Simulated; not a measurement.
PBE against PBEsol: TiO2, biaxial strain −0.78 %, plane normal [001], relaxed out of plane

Take TiO₂ (space group Pbcn, No. 60; a = 4.579 Å, b = 5.575 Å, c = 4.923 Å; a cell from a computed database, its experimental status unchecked) as the base. Axes: x, y, z lie along a, b, c of the conventional cell.

(Cell as relaxed with PBE.)

Levels (PAW, earlier PAW set): PBE (420 eV, no spin-orbit coupling); PBEsol (420 eV, no spin-orbit coupling).

Each level relaxes its own structure.

```csv
base,PBE,PBEsol
volume per atom,10.47 Å³,10.14 Å³
```

Now apply this change: compressive biaxial strain of 0.78 % in the plane normal to [001], as in epitaxy on a mismatched substrate; the out-of-plane cell vector and the atoms relax.

| quantity | PBE | PBEsol |
|---|---|---|
| pressure (mean of the normal stresses, compression positive) | 1.72 GPa | (withheld) |
| volume per atom | 10.38 Å³ | (withheld) |

Question: Predict the PBEsol column.

Answer: 
- pressure (mean of the normal stresses, compression positive), PBEsol: 1.90 GPa
- volume per atom, PBEsol: 10.05 Å³

PBE's pressure lies 0.18 GPa below PBEsol's; PBE's volume per atom lies 0.33 Å³ above PBEsol's (3.3 %). Neither level is exact; PBEsol is the comparison here, not a measurement.

Stability against distortions was not tested. All final runs are without spin polarisation. This is not the structure that TiO2 has at room temperature and ambient pressure.
